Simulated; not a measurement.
**Sr: response to strain**

Start from Sr in the fcc (Cu type) structure (space group Fm-3m, No. 225; a = 6.105 Å; relaxed with 0.1 eV smearing). Axes: x, y, z lie along the cube axes.

Strains are applied to the cell and any free atomic positions relax; under biaxial strain the out-of-plane vector relaxes too; under stress the whole cell relaxes.

All numbers come from r2SCAN, spin-orbit coupling left out, earlier PAW set.

Notes on the quantities. pressure: mean of the normal stresses, compression positive; energy relative to the base: free energy F.

```json
[
 {"variant": "base", "pressure": "0.0 GPa", "energy relative to the base": "0 meV/atom", "volume per atom": "56.88 Å³"},
 {"variant": "biaxial strain −0.45 %, plane normal [001], relaxed out of plane", "pressure": "0.0 GPa", "energy relative to the base": "+0.1 meV/atom", "volume per atom": "56.72 Å³"},
 {"variant": "biaxial strain +2.37 %, plane normal [111], relaxed out of plane", "pressure": "-0.4 GPa", "energy relative to the base": "+5.7 meV/atom", "volume per atom": "59.09 Å³"},
 {"variant": "isotropic strain −4.65 %", "pressure": "2.1 GPa", "energy relative to the base": "+45 meV/atom", "volume per atom": "49.31 Å³"},
 {"variant": "isotropic strain −4.41 %", "pressure": "2.0 GPa", "energy relative to the base": "+41 meV/atom", "volume per atom": "49.68 Å³"},
 {"variant": "isotropic strain +0.65 %", "pressure": "-0.2 GPa", "energy relative to the base": "+0.8 meV/atom", "volume per atom": "58.00 Å³"},
 {"variant": "isotropic strain +2.51 %", "pressure": "-0.8 GPa", "energy relative to the base": "+12 meV/atom", "volume per atom": "61.27 Å³"},
 {"variant": "isotropic strain +3.93 %", "pressure": "-1.2 GPa", "energy relative to the base": "+27 meV/atom", "volume per atom": "63.85 Å³"},
 {"variant": "uniaxial stress, 3 GPa compression along x", "pressure": "–", "energy relative to the base": "+71 meV/atom", "volume per atom": "52.86 Å³"},
 {"variant": "uniaxial stress, 8 GPa compression along z", "pressure": "–", "energy relative to the base": "+0.260 eV/atom", "volume per atom": "48.28 Å³"}
]
```

Beyond what the load breaks, stability against distortions was not tested. Under uniaxial stress, 3 GPa compression along x and uniaxial stress, 8 GPa compression along z the cell changed shape so far that it is another structure.
